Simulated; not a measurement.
Results of r²SCANh (PAW) for zinc-blende ZnO (metastable phase).

Settings: plane-wave cutoff 520 eV, 8×8×8 k mesh, Fermi–Dirac smearing 0.01 eV, scalar-relativistic PAW data made under PBE.

Properties against volume:

```json
[
 {"V (Å³/atom)": "11.137", "P (GPa)": "8.92", "direct gap at Γ (eV)": "2.124"},
 {"V (Å³/atom)": "11.430", "P (GPa)": "4.20", "direct gap at Γ (eV)": "2.078"},
 {"V (Å³/atom)": "11.821", "P (GPa)": "-1.18", "direct gap at Γ (eV)": "2.017"},
 {"V (Å³/atom)": "12.016", "P (GPa)": "-3.53", "direct gap at Γ (eV)": "1.987"},
 {"V (Å³/atom)": "12.309", "P (GPa)": "-6.69", "direct gap at Γ (eV)": "1.941"}
]
```

A straight line through the gaps at Γ against ln V gives a volume deformation potential dE_g(Γ)/d ln V of -1.8 eV: the gap at Γ widens under compression.

Measured, for comparison: band gap 3.27 eV (temperature not stated, no zero-point or thermal correction, thin film (phase not grown in bulk); the source names no primary; as tabulated in Aras and Kılıç (2014), arXiv:1312.4272).

Note: the relaxation could not lower the start's symmetry, so the cell can be a saddle point above a distorted one.
